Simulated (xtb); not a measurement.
xtb 6.7.1, GFN2-xTB: Ti(I)3(Cp) ([I][Ti+]([I])[I].c1cc[cH-]c1), 14 atoms. The geometry is a generated start, not checked to be a minimum at this level.

| Property | Value |
|---|---|
| run flags | --grad |
| method | GFN2-xTB |
| --acc | 1 (default) |
| --etemp (K) | 300 (default) |
| basis functions | 65 |
| valence electrons | 50 |

```xyz
14

Ti     0.7598     0.5525     0.7232
I      3.3734     0.3093     0.2476
I      0.7560    -0.0584     3.3189
I      0.6058     3.2074     0.9221
C      0.1058    -1.3971    -0.3500
C      0.3217    -0.4190    -1.3515
C     -0.6165     0.6173    -1.1594
C     -1.4183     0.2808    -0.0411
C     -0.9844    -0.9733     0.4443
H      0.6062    -2.3581    -0.2830
H      1.0148    -0.5043    -2.1815
H     -0.7692     1.4675    -1.8154
H     -2.2884     0.8304     0.3038
H     -1.4668    -1.5549     1.2221
```

Charge 0 and multiplicity 1 are set for this test and not shown to be the ground state.

One run each on 1 thread. Values of broydamp tried: 0.02, 0.05, 0.1, 0.2, 0.4 (default), 0.6, 0.8, 1.

Predict the course of the SCC iterations along this series.

Fewest SCC iterations, within one of each other: 0.4 (default) with 17, 0.6 with 16, 0.8 with 17. The count rises to 33 at 0.02. All converge to one solution.

```json
[
 {"broydamp": "0.02", "SCC iterations": "33", "end": "same solution"},
 {"broydamp": "0.05", "SCC iterations": "24", "end": "same solution"},
 {"broydamp": "0.1", "SCC iterations": "20", "end": "same solution"},
 {"broydamp": "0.2", "SCC iterations": "18", "end": "same solution"},
 {"broydamp": "0.4 (default)", "SCC iterations": "17", "end": "same solution"},
 {"broydamp": "0.6", "SCC iterations": "16", "end": "same solution"},
 {"broydamp": "0.8", "SCC iterations": "17", "end": "same solution"},
 {"broydamp": "1", "SCC iterations": "19", "end": "same solution"}
]
```
